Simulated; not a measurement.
Consider Ba in the bcc (W type) structure (space group Im-3m, No. 229; a = 5.0241 Å; relaxed with 0.1 eV smearing). Axes: x, y, z lie along the cube axes.

Method: PBE, no spin-orbit coupling.

Base values:

The shortest interatomic distance is 4.351 Å.

Now apply this change: tensor shear ε_xy = +1.76 % (engineering shear γ = 0.0352); the atoms relax in the strained cell.

How does this affect the energy relative to the base?

The energy rises by 2.5 meV/atom.

Predict the new stress.

The stress (xx, yy, zz, yz, xz, xy; compression positive) comes out as (0.0, 0.0, 0.0, 0.0, 0.0, -0.4) GPa.

What does the calculation give for the shortest interatomic distance after the change?

The shortest interatomic distance shrinks by 0.051 Å, from 4.351 Å to 4.300 Å.

Stability against distortions was not tested.
